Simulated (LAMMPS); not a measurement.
Pressure dependence of KI (rock salt) at 570 K, from the crystal.

Method: classical MD, rigid Lennard-Jones ions of Joung and Cheatham, J. Phys. Chem. B 112, 9020 (2008), set for SPC/E water, PPPM sums, 10 Å cutoff with tail terms (LAMMPS).

```tsv
P (GPa)	state	volume	coordination number of I by K
0	crystal; no diffusion seen in 30 ps	46.154 ± 0.006 Å³/atom	6.00 (counted to 4.90 Å)
2	crystal; no diffusion seen in 30 ps	41.347 ± 0.004 Å³/atom	6.00 (counted to 4.74 Å)
5	crystal; no diffusion seen in 30 ps	37.871 ± 0.005 Å³/atom	6.00 (counted to 4.58 Å)
```

Caution: the potential ionic pair potential joung2008 is fitted for ions in water and for crystals near room temperature.

Caution: under pressure real KI turns from rock salt to the CsCl structure. These short runs start from rock salt and stay in it, which doesn't show that it is the stable phase at 5 GPa.

Caution (rows 2; 5): a run this short can hold a crystal over, or a liquid under, the potential's own melting point, which these runs don't give.

Estimate the isothermal bulk modulus at zero pressure from a parabola P(ln V) through the three points. It gives −dP/d ln V = 9.3 GPa at zero pressure. This is too low, since a parabola is too crude for so wide a range of compression: the volume fluctuations of the run at 0 GPa give 12.7 ± 1.4 GPa.

States go by the mean squared displacement: a species diffuses where it passes 1.5 Å², still rises and gives D over 1e-6 cm²/s; a crystal has left its structure where atoms lie 0.35 Å off their sites on average or a cubic box changes its shape by 3 %, or the axial ratios of another lie 8 % off the starting cell's, which the potential's own relaxation can also do.

Uncertainties are statistical and leave out the potential's own error.
